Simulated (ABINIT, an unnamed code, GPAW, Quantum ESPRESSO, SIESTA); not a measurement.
# Code comparison for BaS3 (P-42_1m, 8 atoms in the cell)

Self-consistent single point.

```xyz
8
Lattice="7.0966 0.0000 0.0000 0.0000 7.0966 0.0000 0.0000 0.0000 4.3037" Properties=species:S:1:pos:R:3 pbc="T T T"
Ba     3.5483     3.5483     0.0000
Ba     0.0000     0.0000     0.0000
S      4.8106     5.8342     2.0451
S      5.8342     2.2859     2.2586
S      2.2859     1.2623     2.0451
S      1.2623     4.8106     2.2586
S      3.5483     0.0000     0.9103
S      0.0000     3.5483     3.3934
```

Shared settings, as the unnamed code writes them: kpoints.mp_grid.grid = 2 2 4; scf.occupations.method = fixed. Potentials and cutoffs stand in the table.

| code | model | pressure (GPa) | largest force (eV/Å) | gap on the mesh (eV) | cutoff |
|---|---|---|---|---|---|
| ABINIT | PBEsol, norm-conserving pseudopotentials (PseudoDojo nc-sr-04 PBEsol standard) | -4.54 | 0.383 | 1.306 | 28 Ha |
| GPAW | PBEsol, GPAW PAW datasets PBEsol (made by gpaw-setup) | -4.21 | 0.348 | 1.287 | 550 eV |
| unnamed code | PBEsol, PAW files made with PBE | -4.51 | 0.372 | 1.318 | 420 eV |
| SIESTA | GGA PBEsol, numerical atomic orbitals DZP, PseudoDojo PBEsol standard norm-conserving potentials (rewritten from UPF to PSML) | -3.71 | 0.252 | 1.846 | grid 400 Ry |
| Quantum ESPRESSO | PBEsol, PseudoDojo standard norm-conserving (PBESOL) pseudopotentials | -4.54 | 0.383 | 1.306 | 60 Ry |

Size of the force on each atom (eV/Å): Sizes of forces hide their directions.

| code | Ba1 | Ba2 | S3 | S4 | S5 | S6 | S7 | S8 |
|---|---|---|---|---|---|---|---|---|
| ABINIT | 0.000 | 0.000 | 0.318 | 0.318 | 0.318 | 0.318 | 0.383 | 0.383 |
| GPAW | 0.000 | 0.000 | 0.281 | 0.281 | 0.281 | 0.281 | 0.348 | 0.348 |
| unnamed code | 0.000 | 0.000 | 0.305 | 0.305 | 0.305 | 0.305 | 0.372 | 0.372 |
| SIESTA | 0.000 | 0.000 | 0.252 | 0.252 | 0.252 | 0.252 | 0.003 | 0.003 |
| Quantum ESPRESSO | 0.000 | 0.000 | 0.318 | 0.318 | 0.318 | 0.318 | 0.383 | 0.383 |

Gaps are read on the mesh.

The spread over the programs that give each value: pressure within 0.83 GPa; largest force within 0.131 eV/Å; gap on the mesh within 0.559 eV.

SIESTA uses small atom-centred bases, whose incompleteness enters pressures, forces and empty levels differently from a plane-wave cutoff. The unnamed code's pressure is given at a fixed set of plane waves, as the other plane-wave codes print theirs. In the gap, SIESTA (by 0.540) lies more than 0.12 eV from the median of the plane-wave programs. In the force vectors, SIESTA (by 0.519) lies more than 0.08 eV/Å from the median of the plane-wave programs.

On the base mesh (3 3 5) the same programs gave: the unnamed code pressure -4.56 GPa, gap on the mesh 1.319 eV; Quantum ESPRESSO pressure -4.59 GPa, gap on the mesh 1.307 eV; ABINIT pressure -4.59 GPa, gap on the mesh 1.307 eV; GPAW pressure -4.27 GPa, gap on the mesh 1.287 eV; SIESTA pressure -3.78 GPa, gap on the mesh 1.845 eV.

The starting cell comes from a database of computed structures (which also holds hypothetical and non-ambient phases and stackings), without a prior relaxation at this level. Its lattice was rescaled by a random factor within 2.5 % of one.

Left out of this page: CP2K (on another mesh).

Keys are those of the unnamed code.
